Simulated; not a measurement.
Consider the surface energy of the SnO2(110) slab, the mean of its two faces. Reaction: 6 SnO2 (rutile) → cell A.

Cell A: a slab of SnO2 (rutile, P4₂/mnm) cut along (110), 18 atoms, rectangular cell of 3.24 × 6.83 Å (22.1 Å²), symmetry Pmmm within 0.02 Å, 9.5 Å thick under 16 Å of vacuum, in-plane vectors held at the crystal's; planes from bottom to top: (O | Sn2O2 | O) × 3; all atoms within 0.5 Å of the crystal's sites, in a cell too small to show a reconstruction; spin state with PBE: run without spin, k-point mesh 9×5×1.
```yaml
crystal:
  lattice:
    - [3.23799, 0.00000, 0.00000]
    - [0.00000, 6.82705, 0.00000]
    - [0.00000, 0.00000, 25.47636]
  atoms:
    - { symbol: Sn, position: [0.50000, 0.25000, 0.36051] }
    - { symbol: Sn, position: [0.00000, 0.75000, 0.36885] }
    - { symbol: O, position: [0.50000, 0.56511, 0.35864] }
    - { symbol: O, position: [0.50000, 0.93489, 0.35864] }
    - { symbol: O, position: [0.00000, 0.25000, 0.31383] }
    - { symbol: O, position: [0.00000, 0.25000, 0.41807] }
    - { symbol: Sn, position: [0.50000, 0.75000, 0.50000] }
    - { symbol: Sn, position: [0.00000, 0.25000, 0.50000] }
    - { symbol: O, position: [0.50000, 0.05178, 0.50000] }
    - { symbol: O, position: [0.50000, 0.44822, 0.50000] }
    - { symbol: O, position: [0.00000, 0.75000, 0.44820] }
    - { symbol: O, position: [0.00000, 0.75000, 0.55180] }
    - { symbol: Sn, position: [0.50000, 0.25000, 0.63949] }
    - { symbol: Sn, position: [0.00000, 0.75000, 0.63115] }
    - { symbol: O, position: [0.50000, 0.56511, 0.64136] }
    - { symbol: O, position: [0.50000, 0.93489, 0.64136] }
    - { symbol: O, position: [0.00000, 0.25000, 0.58193] }
    - { symbol: O, position: [0.00000, 0.25000, 0.68617] }
```

Reference: SnO2 (rutile, P4₂/mnm), 6 atoms in the cell, the relaxed perfect crystal repeated, atoms not moved again, k-point mesh 9×5×9 on the run's own vectors.

Plane-wave PAW calculations with the program, its PAW set soft_1, cutoff 420 eV. The structures are at rest with PBE, within the held lattices; other levels are single points on them. HSE06 runs on coarser k-point meshes, mended by the PBE difference between the two meshes. Neutral cells; Fermi-Dirac smearing of at most 0.05 eV in the solids, energies taken to zero width. The lattices are those relaxed with PBE, so at other levels the solids can be strained, which adds to the spread. A dispersion term (D3(BJ), or D4 for r2SCAN) was computed beside these levels and is taken off wherever the name lacks it. Space groups of crystals are read within 0.01 Å. Static lattices, no vibrational contributions. No structure search was made; lower ones may exist. The runs are scalar-relativistic, without spin-orbit coupling. Values are for these cell sizes.

### Question
Estimate the value that HSE06 returns for this input.

### Answer
1.26 J/m², for 6 SnO2 (rutile) → cell A.

### Question
List the value at the remaining levels and say how far they part.

### Answer
```tsv
Method	value (J/m²)	less HSE06
PBE	1.02	-0.24
```

The levels shown span 0.24 J/m², from PBE (1.02) to HSE06 (1.26).
